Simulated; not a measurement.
Input and output of a self-consistent single point for LiMnTe₂ (P3m1, 4 atoms in the cell) (unnamed code).

Level of theory: LDA (PW92), default PAW files made with PBE (plane waves; the unnamed code).

```xyz
4
Lattice="4.2195 0.0000 0.0000 -2.1097 3.6542 0.0000 0.0000 0.0000 7.1774" Properties=species:S:1:pos:R:3 pbc="T T T"
Li     0.0000     0.0000     5.7702
Mn     0.0000     2.4361     2.5033
Te     0.0000     2.4361     7.1580
Te     2.1097     1.2181     3.6580
```
Moments meant for the start (each program seeds them in its own way; μB, in the order of the atoms Li Mn Te Te): 0.0 4.0 0.0 0.0.

Reference input (self-consistent single point, DFT, LDA (PW92), plane waves, default PAW files made with PBE): basis.ecutwfc = 420 eV; kpoints.mp_grid.grid = 8 8 4; hamiltonian.xc = lda; hamiltonian.pseudopotentials = {kind: paw} (the program's default PAW files); magnetization.spin_polarized = true; scf.occupations.method = fermi_dirac; scf.occupations.width = 0.1 eV. This run's input differs from it in these lines:

Unnamed-code input:
```diff
@@ -14,3 +14,3 @@
   mp_grid:
-    grid: [8, 8, 4]
+    grid: [13, 13, 7]
 hamiltonian:
@@ -23,4 +23,4 @@
   occupations:
-    method: fermi_dirac
-    width: 0.1
+    method: methfessel_paxton
+    width: 0.01
 output:
```

The program printed (abridged):

```
SCF iter   1: F=—  HF=-17697.486604 eV  |F-HF|=—  |Δ(HF+E_count)|=         —  Δρ=3.99e-2 (↑3.99e-2 ↓2.26e-2)  dr2=4.59e0  dr2_m=1.26e-1  M=4.000 μB ∫|m|=4.263 μB  β_m=0.30  ethr=3.10e-3  ⟨swp⟩=6.6  Hψ=35347  notcnv=0
Mixer restart at iter 1: flushing history
all-band conjugate gradients solve this SCF's bands
preconditioner: auto → Kerker (q_TF=auto, 2.390 Å⁻¹)
spin=Collinear: Kerker preconditioning applied to the charge; magnetization (m = ρ↑ − ρ↓) channel mixes plain (no charge-response kernel on spin).
   [... lines left out ...]
SCF iter  13: F=—  HF=-17697.732661 eV  |F-HF|=—  |Δ(HF+E_count)|=   2.83e-7  S|Δr|=    0.00e0  Δρ=5.55e-6 (↑5.55e-6 ↓4.50e-6)  dr2=5.40e-7  dr2_m=1.36e-9  M=4.000 μB ∫|m|=4.476 μB  β_m=0.79  ethr=7.19e-9  ⟨swp⟩=1.0  Hψ=7458  notcnv=0  defer=858
SCF iter  14: F=-17697.732660 eV  HF=-17697.732661 eV  |F-HF|=7.26e-8  |Δ(HF+E_count)|=   6.22e-8  S|Δr|=    0.00e0  Δρ=3.13e-6 (↑3.13e-6 ↓2.67e-6)  dr2=8.61e-8  dr2_m=2.85e-10  M=4.000 μB ∫|m|=4.476 μB  ethr=2.00e-10  ⟨swp⟩=9.9  Hψ=37579  notcnv=0
SCF 1 converged in 14 iterations: F = -17697.732660 eV  dr2 = 8.61e-8
Stability not checked (fill_not_monotonic)
Magnetization: 3.9999 μB (27.0000 up, 23.0000 down)
Absolute magnetization: 4.4810 μB (∫|ρ↑−ρ↓|, with the PAW one-centre terms)
Spin contamination: 0.3407 ħ² per cell (⟨S²⟩ above its minimum at these occupations)
Per-site moments (μB) at R_I (Å): [(0.009818992423888801, 1.1565314018390938), (3.739051281423881, 1.0405926554966252), (-0.10651054458710023, 1.0405926554966252), (-0.017065003823077147, 1.112081047439048)]
Free energy (F): -17697.732660 eV
Internal energy: -17697.732682 eV  (E = F + TS)
E sigma→0 (E₀):  -17697.732666 eV
   [... lines left out ...]
Fermi energy:    6.248593 eV
   [... lines left out ...]
  atom   4  Te    -0.00000000    -0.00000000    -0.31729036
--- Stress (GPa, compression-positive) ---
       -2.973572       0.000000      -0.000000
        0.000000      -2.973572      -0.000000
       -0.000000      -0.000000      -3.527962
  P = ⅓ Tr σ = -3.1584 GPa (-31.584 kbar)
  The stress holds the Pulay correction. Without it, at fixed plane waves, as pw.x and ABINIT print it: P = -3.1861 GPa
```

The run converged in 14 iterations. Against the reference run the free energy rises by 8.4 meV/atom (nearly all of it from the entropy term of the wider Fermi–Dirac smearing, which is gone here; the energy extrapolated to zero smearing hardly changes), the pressure hardly changes (-3.07 to -3.16 GPa), the largest force goes from 0.307 to 0.330 eV/Å and the size of the net moment moves little (1.01 to 1.00 μB/atom).

The starting cell comes from a database of computed structures (which also holds hypothetical and non-ambient phases and stackings), without a prior relaxation at this level. Its lattice was rescaled by up to half a per cent. One atom was moved a little off its site on purpose. With one magnetic atom in the cell only a parallel order is possible. With a pressure of about -3 GPa the cell is away from its equilibrium volume at this level. The unnamed code's pressure includes its estimate of the finite-basis (Pulay) stress.

Cost on one core of a shared machine: roughly 2 min.
